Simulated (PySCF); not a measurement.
Checking a run of PySCF on Be2B (Fm-3m, 3 atoms in the cell). The aim is a self-consistent single point with DFT PBESOL, Gaussian basis gth-dzvp-molopt-sr, GTH pseudopotentials gth-pbe, FFT density fitting with multigrid.

Cell that was meant: a = 3.3121 Å, b = 3.3121 Å, c = 3.3121 Å, α = 60.00°, β = 60.00°, γ = 60.00°.

Part of the input:

```python
''',
    unit='Bohr',
    basis='gth-dzvp-molopt-sr',
    pseudo='gth-pade',
    ke_cutoff=300,
    max_memory=2000,
    verbose=4,
```

Output (repeated stretches shortened):

```
pyscf/pbc/gto/cell.py:1403: UserWarning: Electron number 11 and spin 0 are not consistent in cell

   [... lines left out ...]
diis_start_cycle = 5
diis_space = 8
diis_damp = 0
SCF conv_tol = 1e-09
SCF conv_tol_grad = None
SCF max_cycles = 80

******** PBC SCF flags ********
N kpts = 8
Exchange divergence treatment (exxdiv) = ewald
    madelung (= occupied orbital energy shift) = 0.2589891906530046
    Total energy shift due to Ewald probe charge = -1/2 * Nelec*madelung = -1.42444054859
Smearing method = gauss
DF object = <pyscf.pbc.df.fft.FFTDF object>
Uniform grid, mesh = [51 51 51]
Set gradient conv threshold to 3.16228e-05
nelec by numeric integration = 10.999999999999167
init E= -32.4098635088612
    sigma = 0.00499791  Optimized mu = 0.261829970121  entropy = 0.291082179376
nelec by numeric integration = 11.000000000000593
    Total E(T) = -31.9516058760012  Free energy = -31.9530606785363  E0 = -31.9523332772687
cycle= 1 E= -31.9516058760012  delta_E= 0.458  |g|= 0.0821  |ddm|= 10.9
    sigma = 0.00499791  Optimized mu = 0.268823308391  entropy = 0.291120756826
nelec by numeric integration = 11.000000000000572
    Total E(T) = -31.9522311579291  Free energy = -31.9536861532708  E0 = -31.9529586556
   [... lines left out ...]
cycle= 6 E= -31.952261842091  delta_E= -4.92e-09  |g|= 2.3e-05  |ddm|= 0.0018
    sigma = 0.00499791  Optimized mu = 0.271730953117  entropy = 0.291120839572
nelec by numeric integration = 11.000000000000556
    Total E(T) = -31.9522618421175  Free energy = -31.9537168378729  E0 = -31.9529893399952
cycle= 7 E= -31.9522618421175  delta_E= -2.65e-11  |g|= 9.4e-06  |ddm|= 0.00012
    sigma = 0.00499791  Optimized mu = 0.2717303272  entropy = 0.291120839612
nelec by numeric integration = 11.000000000000556
    Total E(T) = -31.952261842118  Free energy = -31.9537168378735  E0 = -31.9529893399958
Extra cycle  E= -31.952261842118  delta_E= -4.55e-13  |g|= 1.04e-05  |ddm|= 3.17e-05
converged SCF energy = -31.952261842118
electrons per cell = 11.000000
highest filled level = 0.267667 Ha, lowest empty level = 0.348374 Ha
```

### Question
Is anything amiss in this input, and did it matter?

### Answer
The run is not sound. The fault is potentials made for LDA (gth-pade) in a run with a GGA, PBEsol. A pseudopotential or PAW dataset holds the core screening of the functional that it was made with. To fix it, use potentials made for the functional of the run or, failing that, for a closely related one (here PBE for PBEsol). The run converged in 7 iterations without an error, but its results shifted: free energy E − TS -869.5049 eV and Fermi level 7.39 eV, against the values below. Total energies from different potentials must not be mixed.

An input that runs soundly differs in these lines (not the only fix; some lines may just follow from the change or write a value another way):
```diff
-    pseudo='gth-pade',
+    pseudo='gth-pbe',
```

With that input, the run converged in 8 iterations: free energy E − TS -869.0749 eV; Fermi level (on the code's own zero) 7.47 eV (DFT PBESOL, Gaussian basis gth-dzvp-molopt-sr, GTH pseudopotentials gth-pbe, FFT density fitting with multigrid).

On the sound input: the starting cell comes from a database of computed structures (which also holds hypothetical and non-ambient phases and stackings), without a prior relaxation at this level. Its lattice was rescaled by a random factor within 2.5 % of one. Values carry the incompleteness of an atom-centred basis. The mesh is very coarse (it stands for a supercell whose shortest vector is 7 Å): a converged loop gives no converged values here.
